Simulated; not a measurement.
```
MgSe
1.0
    0.00000     2.72489     2.72489
    2.72489     0.00000     2.72489
    2.72489     2.72489     0.00000
Mg Se
1 1
Direct
  0.00000   0.00000   0.00000
  0.50000   0.50000   0.50000
```

Levels: band masses from PBEsol with spin-orbit coupling, rigid bands; dielectric response from r2SCAN.

Question: How strongly do carriers couple to polar optical modes here, and what mobility does that allow at 300 K?

Answer: electrons: mass 0.29 mₑ, α = 1.17, about 87 cm²/(V·s) by Feynman's variational polaron with Hellwarth and Biaggio's mobility; holes: mass 0.95 mₑ, α = 2.1, about 12.1 cm²/(V·s) by Feynman's variational polaron with Hellwarth and Biaggio's mobility (ε∞ 5.8, static ε 17.1, LO 39 meV).

Model: isotropic Fröhlich coupling of one parabolic band to one effective longitudinal optical (LO) phonon, from the dielectric constants and phonon modes at the zone centre, chosen so that α equals the sum over the polar modes. Acoustic, nonpolar, intervalley and impurity scattering are left out, and they lower the mobility further; with several valleys or bands the averaged mass is a rough stand-in. Semilocal functionals tend to overestimate ε∞, which makes α low and the mobility high.
